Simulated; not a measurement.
Where the default PAW files enter, the runs use the earlier of the program's two default sets.

Inside the gap of an insulator the Bloch states are evanescent, with a wavenumber k + iκ along the transport direction.

```yaml
crystal:
  lattice:
    - [3.87624, 0.00000, 0.00000]
    - [0.00000, 4.43116, 0.00000]
    - [0.00000, 0.00000, 10.95816]
  atoms:
    - { symbol: Ge, position: [0.75000, 0.88580, 0.12315] }
    - { symbol: Ge, position: [0.25000, 0.11420, 0.87685] }
    - { symbol: Ge, position: [0.25000, 0.38580, 0.37685] }
    - { symbol: Ge, position: [0.75000, 0.61420, 0.62315] }
    - { symbol: Se, position: [0.75000, 0.50197, 0.85461] }
    - { symbol: Se, position: [0.25000, 0.49803, 0.14539] }
    - { symbol: Se, position: [0.25000, 0.00197, 0.64539] }
    - { symbol: Se, position: [0.75000, 0.99803, 0.35461] }
```

Space group of this cell: Pnma. The cell was relaxed by PBE-D3(BJ).

Transport runs along the normal of the first two printed cell vectors.

The gap is the functional's own. No spin-orbit coupling. Mid-gap values are those at the computed energy nearest the middle.

Problem. Estimate the band gap and the smallest decay constant κ at mid-gap that the program with r2SCAN returns for this system.

Solution. Gap 0.98 eV on a 8×8×4 mesh; κ = 0.094 1/Å, at the zone centre.
